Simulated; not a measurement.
zinc blende MgSe, (001) cell, strained to GaSb (MgSe held in this type, which need not be the stable form; held in plane at the lattice of GaSb): strain +3.78 and +3.78 % in plane, -5.54 % along the normal after relaxing.

```xyz
4
Lattice="4.3996 0.0000 0.0000 0.0000 4.3996 0.0000 0.0000 0.0000 5.6629" Properties=species:S:1:pos:R:3 pbc="T T T"
Mg     0.0000     0.0000     0.0000
Se     2.1998     0.0000     1.4157
Mg     2.1998     2.1998     2.8315
Se     0.0000     2.1998     4.2472
```

Levels used, each named beside its values: PBE (plane waves to 420 eV, PAW); HSE06 (plane waves to 420 eV, PAW); HSE06 with spin-orbit coupling (plane waves to 420 eV, PAW). Geometries and values that name no level are of the first. Values not marked SOC have no spin–orbit coupling; PBE gaps are too small against experiment. Its k-point mesh 5×5×4, Fermi–Dirac width 0.01 eV. HSE06 ran on meshes of its own (5×5×4, 4×4×3); its edges and gaps are taken over the mesh and over extra points off it, mostly where PBE has its edges.

All levels ran on one geometry.

```json
[
 {"level": "HSE06", "mesh": "5×5×4", "gap (eV)": "3.24", "valence edge over the mean potential (eV)": "-0.33", "conduction edge (eV)": "2.91"},
 {"level": "HSE06+SOC", "mesh": "4×4×3", "gap (eV)": "3.16", "valence edge over the mean potential (eV)": "-0.24", "conduction edge (eV)": "2.91"}
]
```
